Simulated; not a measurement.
A self-consistent single point of MoS2 (R3m, 3 atoms in the cell) with the unnamed code.

Method: PBE (plane waves, PAW; the unnamed code).

```
MoS2
1.0
    1.60011     0.92382     6.51451
   -1.60011     0.92382     6.51451
    0.00000    -1.84765     6.51451
Mo S
1 2
Direct
  0.00234   0.00234   0.00234
  0.41294   0.41294   0.41294
  0.25330   0.25330   0.25330
```

Reference input (self-consistent single point, DFT, PBE, plane waves, default PAW files): basis.ecutwfc = 30.9 Ry; kpoints.mp_grid.grid = 9 9 9; hamiltonian.xc = pbe; hamiltonian.pseudopotentials = {kind: paw} (the program's default PAW files); scf.occupations.method = fermi_dirac; scf.occupations.width = 0.0007 Ry. This run's input differs from it in these lines:

Unnamed-code input:
```diff
@@ -17,3 +17,3 @@
 scf:
-  occupations: { method: fermi_dirac, width: 0.0007 Ry }
+  occupations: { method: fermi_dirac, width: 0.0735 Ry }
 output:
```

Log, with long lists cut:

```
SCF iter   1: F=—  HF=-6764.765268 eV  |F-HF|=—  |Δ(HF+E_count)|=         —  Δρ=1.65e-2  dr2=2.58e-1  ethr=1.77e-3  ⟨swp⟩=5.2  Hψ=10448  notcnv=0
all-band conjugate gradients solve this SCF's bands
preconditioner: auto → LDOS
SCF iter   2: F=—  HF=-6764.734795 eV  |F-HF|=—  |Δ(HF+E_count)|=   3.05e-2  Δρ=6.00e-3  dr2=2.47e-2  ethr=9.91e-4  ⟨swp⟩=2.0  Hψ=3916  notcnv=0
SCF iter   3: F=—  HF=-6764.730612 eV  |F-HF|=—  |Δ(HF+E_count)|=   4.18e-3  Δρ=1.13e-3  dr2=1.00e-3  ethr=9.49e-5  ⟨swp⟩=3.0  Hψ=3593  notcnv=0
SCF iter   4: F=—  HF=-6764.730349 eV  |F-HF|=—  |Δ(HF+E_count)|=   2.63e-4  Δρ=3.20e-4  dr2=1.28e-4  ethr=3.85e-6  ⟨swp⟩=2.8  Hψ=4044  notcnv=0
SCF iter   5: F=—  HF=-6764.730337 eV  |F-HF|=—  |Δ(HF+E_count)|=   1.23e-5  Δρ=6.04e-5  dr2=1.29e-6  ethr=4.91e-7  ⟨swp⟩=1.7  Hψ=2458  notcnv=0
SCF iter   6: F=—  HF=-6764.730285 eV  |F-HF|=—  |Δ(HF+E_count)|=   5.20e-5  Δρ=1.00e-5  dr2=3.21e-8  ethr=3.85e-10  ⟨swp⟩=7.9  Hψ=10438  notcnv=0
SCF iter   7: F=-6764.730285 eV  HF=-6764.730285 eV  |F-HF|=1.12e-10  |Δ(HF+E_count)|=   1.51e-8  Δρ=1.85e-6  dr2=1.39e-9  ethr=1.23e-10  ⟨swp⟩=2.0  Hψ=7199  notcnv=0
SCF 1 converged in 7 iterations: F = -6764.730285 eV  dr2 = 1.39e-9
Free energy (F): -6764.730285 eV
Internal energy: -6759.450639 eV  (E = F + TS)
E sigma→0 (E₀):  -6762.090462 eV
Entropy (-TS):   -5.279646 eV (-1759.882 meV/atom)
Fermi energy:    9.871333 eV
--- Forces (eV/Å), atoms counted from 1 ---
  atom   1  Mo    -0.00000000    -0.00000000    -0.84284444
  atom   2  S     -0.00000000    -0.00000000     1.31136413
  atom   3  S     -0.00000000    -0.00000000    -0.46852082
--- Stress (GPa, compression-positive) ---
        9.668953       0.000000       0.000000
        0.000000       9.668953      -0.000000
        0.000000      -0.000000       8.332440
  P = ⅓ Tr σ = 9.2234 GPa (92.234 kbar)
  The stress holds the Pulay correction. Without it, at fixed plane waves, as pw.x and ABINIT print it: P = 9.2070 GPa
```

The run converged in 7 iterations. Against the reference run the free energy drops by 654 meV/atom, the pressure goes from -0.48 to 9.22 GPa and the largest force goes from 1.447 to 1.311 eV/Å.

The starting cell comes from a database of computed structures (which also holds hypothetical and non-ambient phases and stackings), without a prior relaxation at this level. Its lattice was rescaled by up to half a per cent. One atom was moved a little off its site on purpose. Spin polarisation is off. The pressure of about 9 GPa comes from the very wide smearing (0.0735 Ry, about 1 eV), not from a compressed cell: at the reference width the same cell is at -0.48 GPa. Forces in this geometry exceed 1 eV/Å. The unnamed code's pressure includes its estimate of the finite-basis (Pulay) stress.
